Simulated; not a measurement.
BaHCl, pressure series

The parent structure is BaHCl (space group P4/nmm, No. 129).

```xyz
6
Lattice="4.4002 0.0000 0.0000 0.0000 4.4002 0.0000 0.0000 0.0000 7.2372" Properties=species:S:1:pos:R:3 pbc="T T T"
Ba     0.0000     2.2001     5.7353
Ba     2.2001     0.0000     1.5019
H      2.2001     2.2001     0.0000
H      0.0000     0.0000     0.0000
Cl     2.2001     0.0000     4.7315
Cl     0.0000     2.2001     2.5057
```

Cell and atoms are relaxed at each pressure.

Method: r2SCAN, no spin-orbit coupling.

```json
[
 {"variant": "base", "band gap": "3.79 eV", "volume per atom": "23.35 Å³"},
 {"variant": "pressure −2 GPa", "band gap": "[?]", "volume per atom": "24.90 Å³"},
 {"variant": "pressure −1 GPa", "band gap": "3.88 eV", "volume per atom": "24.06 Å³"},
 {"variant": "pressure 3 GPa", "band gap": "3.53 eV", "volume per atom": "21.72 Å³"},
 {"variant": "pressure 7 GPa", "band gap": "3.21 eV", "volume per atom": "20.19 Å³"},
 {"variant": "pressure 15 GPa", "band gap": "2.72 eV", "volume per atom": "[?]"},
 {"variant": "pressure 30 GPa", "band gap": "2.00 eV", "volume per atom": "15.96 Å³"},
 {"variant": "pressure 50 GPa", "band gap": "1.25 eV", "volume per atom": "14.23 Å³"},
 {"variant": "pressure 75 GPa", "band gap": "0.48 eV", "volume per atom": "12.84 Å³"},
 {"variant": "pressure 100 GPa", "band gap": "zero", "volume per atom": "[?]"}
]
```

**Question.** What belongs in the blanks?

**Answer.** 
- pressure −2 GPa, band gap: 3.98 eV
- pressure 15 GPa, volume per atom: 18.17 Å³
- pressure 100 GPa, volume per atom: 11.85 Å³

The mesh was chosen for an insulator and is coarse for the gapless case. Load acts through the strain it causes; cell and atoms are relaxed under it. No phonon test of stability was made. No other phases were tried under pressure. The final runs are not spin-polarised. A zero or small gap of BaHCl under pressure 100 GPa can be the functional's error rather than a property of the material.
